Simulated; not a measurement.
Start of a relaxation of (Al,Lu)N alloy cell AlLuN2 (wurtzite start), prepared with a machine-learned potential:

```yaml
crystal:
  lattice:
    - [-0.00625, -5.94709, -5.38625]
    - [-0.00328, 5.88920, -5.32369]
    - [6.79578, 0.03065, 5.36093]
  atoms:
    - { symbol: Al, position: [0.66842, 0.33935, 0.50743] }
    - { symbol: Al, position: [0.27822, 0.44336, 0.25448] }
    - { symbol: Lu, position: [0.81821, 0.98491, 0.24821] }
    - { symbol: Lu, position: [0.40496, 0.09630, 0.00284] }
    - { symbol: Lu, position: [0.55745, 0.71665, 0.74218] }
    - { symbol: Al, position: [0.03359, 0.20534, 0.76049] }
    - { symbol: Lu, position: [0.16335, 0.82628, 0.49276] }
    - { symbol: Al, position: [0.92808, 0.56906, 0.99625] }
    - { symbol: Al, position: [0.20160, 0.04125, 0.24047] }
    - { symbol: Al, position: [0.85286, 0.17648, 0.00349] }
    - { symbol: Lu, position: [0.31371, 0.65705, 0.99454] }
    - { symbol: Al, position: [0.95956, 0.78465, 0.76250] }
    - { symbol: Al, position: [0.07518, 0.41804, 0.51347] }
    - { symbol: Lu, position: [0.59959, 0.92783, 0.49320] }
    - { symbol: Lu, position: [0.71618, 0.53563, 0.25461] }
    - { symbol: Lu, position: [0.46304, 0.30192, 0.74329] }
    - { symbol: N, position: [0.46002, 0.14646, 0.46723] }
    - { symbol: N, position: [0.08842, 0.25859, 0.26039] }
    - { symbol: N, position: [0.61399, 0.77057, 0.23095] }
    - { symbol: N, position: [0.19931, 0.89786, 0.00145] }
    - { symbol: N, position: [0.32993, 0.52356, 0.72772] }
    - { symbol: N, position: [0.87251, 0.01156, 0.77378] }
    - { symbol: N, position: [0.98341, 0.63682, 0.53339] }
    - { symbol: N, position: [0.75662, 0.38733, 0.99968] }
    - { symbol: N, position: [0.50782, 0.36672, 0.28264] }
    - { symbol: N, position: [0.12757, 0.44239, 0.00789] }
    - { symbol: N, position: [0.65257, 0.01008, 0.99074] }
    - { symbol: N, position: [0.23924, 0.11841, 0.74096] }
    - { symbol: N, position: [0.38619, 0.70503, 0.46423] }
    - { symbol: N, position: [0.89212, 0.24622, 0.53359] }
    - { symbol: N, position: [0.02744, 0.83242, 0.21838] }
    - { symbol: N, position: [0.78885, 0.58184, 0.75676] }
```

All values below come from PBE (plane waves to 420 eV, PAW). Spin–orbit coupling is left out. Its k-point mesh 4×4×4, Fermi–Dirac width 0.01 eV.

Held fixed: nothing of the cell; free forces relaxed under 0.03 eV/Å.

Task: What does it relax into, and how much energy is released?

Result: The energy falls by 0.127 eV, and the end has space group P1.

```yaml
crystal:
  lattice:
    - [-0.00066, -6.00921, -5.25181]
    - [-0.00672, 5.98276, -5.22618]
    - [6.84900, 0.00976, 5.24343]
  atoms:
    - { symbol: Al, position: [0.66817, 0.34032, 0.50625] }
    - { symbol: Al, position: [0.27978, 0.44410, 0.25494] }
    - { symbol: Lu, position: [0.82345, 0.98889, 0.24800] }
    - { symbol: Lu, position: [0.40879, 0.09865, 0.00132] }
    - { symbol: Lu, position: [0.55938, 0.72073, 0.74025] }
    - { symbol: Al, position: [0.03561, 0.20608, 0.76136] }
    - { symbol: Lu, position: [0.17306, 0.83542, 0.49610] }
    - { symbol: Al, position: [0.92554, 0.56681, 0.99669] }
    - { symbol: Al, position: [0.20228, 0.03912, 0.23947] }
    - { symbol: Al, position: [0.85125, 0.17526, 0.00254] }
    - { symbol: Lu, position: [0.31877, 0.66084, 0.99644] }
    - { symbol: Al, position: [0.96180, 0.78450, 0.76228] }
    - { symbol: Al, position: [0.07675, 0.42199, 0.51605] }
    - { symbol: Lu, position: [0.60316, 0.93279, 0.49253] }
    - { symbol: Lu, position: [0.72078, 0.54371, 0.25672] }
    - { symbol: Lu, position: [0.46705, 0.31040, 0.74333] }
    - { symbol: N, position: [0.45474, 0.14119, 0.46778] }
    - { symbol: N, position: [0.08438, 0.25539, 0.26074] }
    - { symbol: N, position: [0.61353, 0.77032, 0.23197] }
    - { symbol: N, position: [0.19944, 0.89561, 0.00077] }
    - { symbol: N, position: [0.32988, 0.52540, 0.72900] }
    - { symbol: N, position: [0.86712, 0.00558, 0.77133] }
    - { symbol: N, position: [0.98435, 0.63797, 0.53235] }
    - { symbol: N, position: [0.74989, 0.37940, 0.99895] }
    - { symbol: N, position: [0.50702, 0.36376, 0.27979] }
    - { symbol: N, position: [0.12512, 0.43997, 0.00706] }
    - { symbol: N, position: [0.64717, 0.00181, 0.99083] }
    - { symbol: N, position: [0.24193, 0.12177, 0.74249] }
    - { symbol: N, position: [0.38672, 0.70559, 0.46346] }
    - { symbol: N, position: [0.88800, 0.24256, 0.53329] }
    - { symbol: N, position: [0.02154, 0.82637, 0.21816] }
    - { symbol: N, position: [0.78353, 0.57769, 0.75780] }
```
